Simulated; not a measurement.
Cell and atoms of amorphous Hf₁₈O₃₉Sc₂:

```yaml
crystal:
  lattice:
    - [8.98066, 0.01242, -0.22386]
    - [0.01242, 9.06012, -0.06384]
    - [-0.22386, -0.06384, 9.12520]
  atoms:
    - { symbol: Hf, position: [0.24361, 0.03169, 0.87500] }
    - { symbol: Hf, position: [0.52763, 0.31406, 0.98782] }
    - { symbol: Hf, position: [0.43591, 0.89208, 0.23081] }
    - { symbol: Hf, position: [0.29055, 0.04434, 0.52252] }
    - { symbol: Hf, position: [0.57732, 0.50318, 0.30688] }
    - { symbol: Hf, position: [0.17281, 0.65968, 0.31969] }
    - { symbol: Hf, position: [0.41991, 0.37287, 0.64689] }
    - { symbol: Hf, position: [0.83275, 0.21714, 0.79767] }
    - { symbol: Hf, position: [0.90034, 0.41177, 0.16916] }
    - { symbol: Hf, position: [0.04089, 0.77341, 0.02337] }
    - { symbol: Hf, position: [0.28047, 0.29513, 0.25484] }
    - { symbol: Hf, position: [0.65191, 0.92061, 0.94520] }
    - { symbol: Hf, position: [0.14978, 0.37828, 0.90940] }
    - { symbol: Hf, position: [0.68489, 0.16376, 0.40798] }
    - { symbol: Hf, position: [0.95095, 0.47182, 0.53800] }
    - { symbol: Hf, position: [0.92036, 0.87328, 0.61200] }
    - { symbol: Hf, position: [0.21844, 0.67483, 0.71405] }
    - { symbol: Hf, position: [0.02296, 0.03696, 0.25791] }
    - { symbol: O, position: [0.08528, 0.43796, 0.36989] }
    - { symbol: O, position: [0.08694, 0.85793, 0.79693] }
    - { symbol: O, position: [0.07297, 0.69177, 0.53328] }
    - { symbol: O, position: [0.34652, 0.50915, 0.25647] }
    - { symbol: O, position: [0.77519, 0.96970, 0.47968] }
    - { symbol: O, position: [0.65863, 0.47535, 0.09283] }
    - { symbol: O, position: [0.26376, 0.76570, 0.14387] }
    - { symbol: O, position: [0.84740, 0.19150, 0.26250] }
    - { symbol: O, position: [0.35812, 0.16249, 0.72797] }
    - { symbol: O, position: [0.37458, 0.44677, 0.86364] }
    - { symbol: O, position: [0.25150, 0.06604, 0.28025] }
    - { symbol: O, position: [0.06269, 0.18834, 0.81780] }
    - { symbol: O, position: [0.57644, 0.36277, 0.48591] }
    - { symbol: O, position: [0.13999, 0.60946, 0.90388] }
    - { symbol: O, position: [0.08495, 0.28965, 0.12666] }
    - { symbol: O, position: [0.07548, 0.99748, 0.04455] }
    - { symbol: O, position: [0.39277, 0.59236, 0.59513] }
    - { symbol: O, position: [0.81041, 0.99223, 0.77149] }
    - { symbol: O, position: [0.83388, 0.64281, 0.65063] }
    - { symbol: O, position: [0.55951, 0.71719, 0.35311] }
    - { symbol: O, position: [0.06688, 0.01372, 0.49903] }
    - { symbol: O, position: [0.31171, 0.82358, 0.42112] }
    - { symbol: O, position: [0.89992, 0.40637, 0.92547] }
    - { symbol: O, position: [0.13773, 0.44365, 0.68094] }
    - { symbol: O, position: [0.02460, 0.58523, 0.14631] }
    - { symbol: O, position: [0.50300, 0.02312, 0.43601] }
    - { symbol: O, position: [0.58733, 0.75823, 0.78524] }
    - { symbol: O, position: [0.84200, 0.27254, 0.58220] }
    - { symbol: O, position: [0.64540, 0.92566, 0.16275] }
    - { symbol: O, position: [0.00185, 0.82521, 0.25945] }
    - { symbol: O, position: [0.52041, 0.26528, 0.22432] }
    - { symbol: O, position: [0.80228, 0.49282, 0.35535] }
    - { symbol: O, position: [0.31386, 0.23118, 0.01545] }
    - { symbol: O, position: [0.30043, 0.26729, 0.47611] }
    - { symbol: O, position: [0.33128, 0.88573, 0.69100] }
    - { symbol: O, position: [0.67545, 0.15094, 0.95137] }
    - { symbol: O, position: [0.81870, 0.75525, 0.96950] }
    - { symbol: O, position: [0.63072, 0.37307, 0.78321] }
    - { symbol: O, position: [0.41989, 0.94657, 0.98893] }
    - { symbol: Sc, position: [0.50885, 0.78573, 0.56313] }
    - { symbol: Sc, position: [0.73078, 0.59227, 0.83599] }
```

Methods: PBE, scalar-relativistic without spin-orbit coupling; r2SCAN, scalar-relativistic without spin-orbit coupling; HSE06, scalar-relativistic without spin-orbit coupling. Neutral PBE cell, which sets geometry, pressure and energy: sampling: a 2×2×2 Γ-centred mesh; Fermi-Dirac width 0.02 eV; no spin polarisation. Exact exchange is cut at the faces of this 9 Å cell, which leaves hybrid gaps a finite-size error.

A CHGNet melt-quench gave the starting glass, which DFT then relaxed. O atoms were pushed apart during the dynamics, to hinder bonds among them. The hot cell started wider than the set density and was brought back towards it in steps. It is the lowest in DFT energy of 2 quenches. It is a model cell: composition and starting density were chosen by hand, and all elements were melted together. No dispersion term was used. Cooling ran many orders faster than in experiment, which tends to leave more defects and strain. Values belong to this one cell and scatter from quench to quench. Volume and shape were free in the relaxation.

Give the pressure and the spacing of the highest filled and lowest empty levels.


The pressure on a 2×2×2 Γ-centred mesh is -0.04 GPa and the largest force and stress component on that mesh (the relaxation ran on the zone centre alone) comes out as 0.13 eV/Å and 0.1 GPa. The level gap on a 2×2×2 Γ-centred mesh (PBE) is 3.52 eV, the level gap at the zone centre (PBE) comes out as 3.59 eV and the level gap at the zone centre (r2SCAN) comes out as 4.03 eV. The level gap at the zone centre (HSE06) is 5.13 eV and the distance between the nearest levels spread over more than a fifth of the atoms or a third of the atoms of their main element (six at least) (PBE, zone centre) comes out as 3.82 eV.

At PBE and the zone centre, how localised are the states just below and above the Fermi level (participation number: the atoms over which a state spreads)?

The highest filled state is spread over 3.4 atoms' worth, largest on O47, with weights by element (charge in smoothed Voronoi cells) O 0.94, Hf 0.05, Sc 0.01. The lowest empty state is spread over 19.5 atoms' worth, largest on Sc58, with weights by element (charge in smoothed Voronoi cells) O 0.42, Hf 0.36, Sc 0.21.

At PBE the levels at the filled edge of the gap are localised (band-tail or defect states).

Neighbours within Hf-Hf 3.34 Å, Hf-O 2.84 Å, Hf-Sc 3.38 Å, O-O 1.58 Å, O-Sc 2.60 Å, Sc-Sc 3.41 Å count as bonded. Two cations that share two anions don't count as bonded, nor two that share one unless they lie closer than Hf-Hf 3.25 Å, Hf-Sc 3.28 Å, Sc-Sc 3.32 Å.

Added carriers, by the program with PBE, scalar-relativistic without spin-orbit coupling on the zone centre alone. Charged cells keep the cell fixed and stand in a uniform background, with no image correction, at a width of 0.01 eV; where the count is odd the moment is locked at 1 μB, unless the neutral cell bore moments. Each starts from the undistorted neutral geometry alone. PBE's self-interaction favours spread-out carriers, so it can miss traps that a hybrid finds.

What happens at PBE when the cell takes an extra electron and the atoms relax?

Relaxation lowers the charged cell by 0.33 eV. The largest moves are Hf14 0.18 Å, O23 0.12 Å, O46 0.12 Å, O44 0.12 Å. The level that holds the added charge spreads over 11.8 atoms' worth, most on Hf14 (weight 0.22): a partly localised carrier. No bond crosses its cut-off with a change of over 0.15 Å (metal-metal contacts aside). Made neutral again at that geometry, the cell lies +0.62 eV from the neutral start.

What happens at PBE when the cell takes a hole and the atoms relax?

Relaxation lowers the charged cell by 0.23 eV. The largest moves are O47 0.18 Å, Hf12 0.15 Å, O57 0.11 Å, Hf3 0.10 Å. The level that was emptied spreads over 2.7 atoms' worth, most on O47 (weight 0.57): a localised (trapped) carrier, which neighbours of that atom can share. No bond crosses its cut-off with a change of over 0.15 Å (metal-metal contacts aside). Made neutral again at that geometry, the cell lies +0.71 eV from the neutral start.
